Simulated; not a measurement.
Symmetric slabs, relaxed from ideal cuts in 1x1 cells, of elemental solids: surface energy (J/m²) by functional, in the program (plane waves, PAW). All structures are PBE's; the other columns are single points with references at the same level. No spin-orbit coupling, Hubbard U or dispersion. The rows are a random draw from the class, without slabs that broke up, higher cuts of a face and adsorbates that left their site.

```csv
system,PBE (J/m²),r2SCAN (J/m²)
"bcc Ta (320), ideal cut with outer spacing 0.46 Å",2.50,?
"hcp Ti (30-31), ideal cut with outer spacing 0.42 Å",2.03,2.23
"hcp Os (31-41), ideal cut with outer spacing 0.11 Å",3.87,4.16
"bcc Ta (332), ideal cut with outer spacing 0.71 Å",2.68,2.90
"hcp Mg (11-23), ideal cut with outer spacing 0.59 Å",0.76,0.86
"hcp Y (20-23), ideal cut with outer spacing 0.20 Å",1.00,1.06
"fcc La (322), ideal cut with outer spacing 0.64 Å",0.76,0.79
"fcc Ag (311), ideal cut with outer spacing 1.25 Å",0.88,1.06
```

Fit a straight line y = a·x + b by least squares to the 7 complete rows (x: PBE (J/m²); y: r2SCAN (J/m²)).

the means are x̄ = 1.7114 and ȳ = 1.8657; Σ(x − x̄)² = 8.7069 and Σ(x − x̄)(y − ȳ) = 9.2936, so a = 1.067 and b = ȳ − a·x̄ = 0.039. The largest residual is 0.082.

What does the line predict for the withheld row, bcc Ta (320), ideal cut with outer spacing 0.46 Å, and what did the calculation give?

the line gives 2.71; the calculation gave 2.70, a miss of -0.01, of the size of the fitted rows' scatter and rounding.

The program is a code for electronic structure.
